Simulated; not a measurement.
The starting structures come from a database of crystals and need not be the phases stable at ambient conditions.

**Evanescent states of Bi$_{2}$Pb$_{2}$Se$_{5}$ (P-3m1, not sure to be the ambient phase, 9 atoms a cell, 28.5 Å³ an atom) along the normal of (101)**

Computed with PBEsol (plane waves, PAW).

The gap is the functional's own, uncorrected, and κ follows it; spin-orbit coupling is left out.

Energies count from the valence-band top; κ is the least over a 8×2 mesh across the current.

| E (eV) | κ (1/Å) | where |
|---|---|---|
| 0.03 | 0.029 | Γ |
| 0.07 | 0.050 | Γ |
| 0.12 | 0.057 | Γ |
| 0.17 | 0.046 | Γ |
| 0.23 | 0.028 | Γ |

Task: How thick must the barrier be to attenuate the transmission by 10^6 when the electrodes' Fermi level lies at 0.03 eV, and what attenuation does that film give at 0.07 eV?

Result: d = 6 ln 10 / (2 × 0.029) = 238.2 Å. At 0.07 eV it gives 6 × 0.050/0.029 = 10.3 decades.
